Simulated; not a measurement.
# FeAs2 (space group Pnnm, No. 58; non-magnetic)

```cif
data_As4Fe2
_chemical_formula_sum 'Fe2 As4'
_space_group_name_H-M_alt 'P 1'
_space_group_IT_number 1
_cell_length_a 5.24355
_cell_length_b 5.90609
_cell_length_c 2.84081
_cell_angle_alpha 90.000
_cell_angle_beta 90.000
_cell_angle_gamma 90.000
loop_
_space_group_symop_operation_xyz
  'x, y, z'
loop_
_atom_site_label
_atom_site_type_symbol
_atom_site_fract_x
_atom_site_fract_y
_atom_site_fract_z
_atom_site_occupancy
Fe1 Fe 0.00000 0.00000 0.00000 1
Fe2 Fe 0.50000 0.50000 0.50000 1
As1 As 0.17928 0.36039 0.00000 1
As2 As 0.82072 0.63961 0.00000 1
As3 As 0.67928 0.13961 0.50000 1
As4 As 0.32072 0.86039 0.50000 1
```

The values are results of PBEsol, no spin-orbit coupling, not measurements. k-mesh 6×6×12 (Γ-centred); smearing 0.05 eV (Fermi–Dirac).

```json
{
  "volume_per_atom": "14.66 Å³",
  "density": "7.76 g/cm³",
  "band_gap": "0.25 eV, indirect, R → Γ–Z (57 % along)",
  "total_energy": "-4691.984 eV/atom (σ→0; compares only within this code and set-up)"
}
```

Stability against distortions was not tested. Seeded moments were not kept for the base. All final runs are without spin polarisation. A zero or small gap of FeAs2 can be the functional's error rather than a property of the material.
